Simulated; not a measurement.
F on an anion site across 3 hosts. Computed with PBE, PAW (plane waves to 420 eV). Charged cells are image-corrected; levels hold to tenths of an eV, spin–orbit coupling is left out, only levels at least 0.1 eV inside the gap count, hosts with a level within 0.25 eV of an edge are left out, and each defect is the lowest state found from one start.

| host | site at the start | sites, k-points | gap (eV) | localised charge states | levels above the VBM (eV) |
|---|---|---|---|---|---|
| rock-salt CaO | the O site | 64, 2×2×2 shifted | 3.66 | +1 | none; +1 throughout |
| metastable alpha Ga2O3 | the O site | 120, 2×2×2 Γ-centred | 2.40 | +1 | none; +1 throughout |
| beta Ga2O3 | the O(3) site | 120, 2×2×2 shifted | 2.01 | +1 | none; +1 throughout |

No host shows a level in the gap.
